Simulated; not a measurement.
Starting geometry of a relaxation of a model of amorphous In24O39Lu2, as a machine-learned potential (CHGNet) left it. It is a model cell: composition and starting density were chosen by hand, and all elements were melted together.

```yaml
crystal:
  lattice:
    - [9.72856, 0.00000, 0.00000]
    - [0.00000, 9.72856, 0.00000]
    - [0.00000, 0.00000, 9.72856]
  atoms:
    - { symbol: In, position: [0.41961, 0.80794, 0.73319] }
    - { symbol: In, position: [0.95498, 0.11709, 0.18994] }
    - { symbol: In, position: [0.90195, 0.78655, 0.35215] }
    - { symbol: In, position: [0.27725, 0.97252, 0.10354] }
    - { symbol: In, position: [0.28588, 0.10163, 0.74898] }
    - { symbol: In, position: [0.91473, 0.43128, 0.25098] }
    - { symbol: In, position: [0.75990, 0.53033, 0.97427] }
    - { symbol: In, position: [0.51169, 0.88516, 0.35063] }
    - { symbol: In, position: [0.35389, 0.46180, 0.73910] }
    - { symbol: In, position: [0.43523, 0.68015, 0.07506] }
    - { symbol: In, position: [0.27614, 0.54655, 0.35413] }
    - { symbol: In, position: [0.26760, 0.30693, 0.05908] }
    - { symbol: In, position: [0.99011, 0.27388, 0.85492] }
    - { symbol: In, position: [0.11523, 0.60776, 0.96831] }
    - { symbol: In, position: [0.20433, 0.23612, 0.39781] }
    - { symbol: In, position: [0.88255, 0.12845, 0.54867] }
    - { symbol: In, position: [0.50652, 0.23411, 0.51767] }
    - { symbol: In, position: [0.63780, 0.57127, 0.36621] }
    - { symbol: In, position: [0.72602, 0.88187, 0.07188] }
    - { symbol: In, position: [0.74257, 0.40803, 0.66149] }
    - { symbol: In, position: [0.61831, 0.23437, 0.20814] }
    - { symbol: In, position: [0.03397, 0.88866, 0.82699] }
    - { symbol: In, position: [0.17316, 0.91471, 0.47826] }
    - { symbol: In, position: [0.74347, 0.80030, 0.68684] }
    - { symbol: O, position: [0.38919, 0.34258, 0.34995] }
    - { symbol: O, position: [0.48140, 0.25588, 0.03732] }
    - { symbol: O, position: [0.93112, 0.90606, 0.17121] }
    - { symbol: O, position: [0.09795, 0.71488, 0.42022] }
    - { symbol: O, position: [0.55687, 0.79684, 0.56728] }
    - { symbol: O, position: [0.22240, 0.88765, 0.68653] }
    - { symbol: O, position: [0.30090, 0.90397, 0.31313] }
    - { symbol: O, position: [0.09360, 0.42390, 0.37787] }
    - { symbol: O, position: [0.19200, 0.15322, 0.20007] }
    - { symbol: O, position: [0.63728, 0.69653, 0.00570] }
    - { symbol: O, position: [0.03647, 0.67235, 0.77151] }
    - { symbol: O, position: [0.93637, 0.58620, 0.09206] }
    - { symbol: O, position: [0.45179, 0.65791, 0.30042] }
    - { symbol: O, position: [0.48327, 0.89702, 0.10986] }
    - { symbol: O, position: [0.17821, 0.40715, 0.87157] }
    - { symbol: O, position: [0.69581, 0.78364, 0.28791] }
    - { symbol: O, position: [0.72765, 0.10124, 0.06630] }
    - { symbol: O, position: [0.76652, 0.33478, 0.87653] }
    - { symbol: O, position: [0.87162, 0.89821, 0.54383] }
    - { symbol: O, position: [0.47914, 0.99612, 0.81082] }
    - { symbol: O, position: [0.99575, 0.29727, 0.07317] }
    - { symbol: O, position: [0.81479, 0.90844, 0.86013] }
    - { symbol: O, position: [0.83177, 0.23619, 0.33200] }
    - { symbol: O, position: [0.44562, 0.27322, 0.73987] }
    - { symbol: O, position: [0.69503, 0.18529, 0.64367] }
    - { symbol: O, position: [0.95344, 0.35468, 0.64139] }
    - { symbol: O, position: [0.84904, 0.57325, 0.43167] }
    - { symbol: O, position: [0.38826, 0.63795, 0.85808] }
    - { symbol: O, position: [0.17323, 0.82045, 0.98634] }
    - { symbol: O, position: [0.03019, 0.09546, 0.73419] }
    - { symbol: O, position: [0.75181, 0.59829, 0.75556] }
    - { symbol: O, position: [0.21544, 0.11781, 0.94533] }
    - { symbol: O, position: [0.57272, 0.44999, 0.53812] }
    - { symbol: O, position: [0.25677, 0.54480, 0.57466] }
    - { symbol: O, position: [0.69186, 0.44600, 0.18802] }
    - { symbol: O, position: [0.04500, 0.08165, 0.41599] }
    - { symbol: O, position: [0.57278, 0.09408, 0.36665] }
    - { symbol: O, position: [0.26768, 0.53186, 0.11984] }
    - { symbol: O, position: [0.31533, 0.11213, 0.53607] }
    - { symbol: Lu, position: [0.60828, 0.16123, 0.87855] }
    - { symbol: Lu, position: [0.03591, 0.55831, 0.57982] }
```

Computed with PBE, scalar-relativistic without spin-orbit coupling (plane waves to 420 eV, PAW). Sampling: the zone centre alone; Fermi-Dirac width 0.02 eV; no spin polarisation. The cell may change its volume and shape.

Neighbours within In-In 3.12 Å, In-O 2.58 Å, In-Lu 3.62 Å, O-O 1.58 Å, O-Lu 2.78 Å, Lu-Lu 4.11 Å count as bonded. Two cations that share two anions don't count as bonded, nor two that share one unless they lie closer than In-In 3.04 Å, In-Lu 3.52 Å, Lu-Lu 4.00 Å.

What does the relaxation do?

The energy falls by 11 meV/atom in 12 steps, and the largest force component goes from 0.38 to 0.023 eV/Å. Self-consistency was reached. The volume changes by +3.0 %, to 948.2 Å³ (the energy change holds a step of up to some meV/atom where a fresh plane-wave basis is taken at the new cell). Stress components of up to 0.1 GPa stay. Mean coordination at one set of cut-offs (metal atoms count anions alone where O, N, F or Cl are present): In 5.21 to 5.08, O 3.51 to 3.44, Lu 6.00 to 6.00.

Which 6 atoms move most, and how (Å, apart from the cell's own change and a common shift)?


```json
[
 {"atom": "O57", "dx": "0.26", "dy": "-0.23", "dz": "-0.42"},
 {"atom": "O28", "dx": "-0.21", "dy": "0.27", "dz": "0.25"},
 {"atom": "In12", "dx": "0.27", "dy": "-0.05", "dz": "0.20"},
 {"atom": "O25", "dx": "-0.22", "dy": "-0.08", "dz": "-0.19"},
 {"atom": "O54", "dx": "-0.24", "dy": "-0.01", "dz": "0.18"},
 {"atom": "In18", "dx": "0.16", "dy": "-0.01", "dz": "-0.25"}
]
```
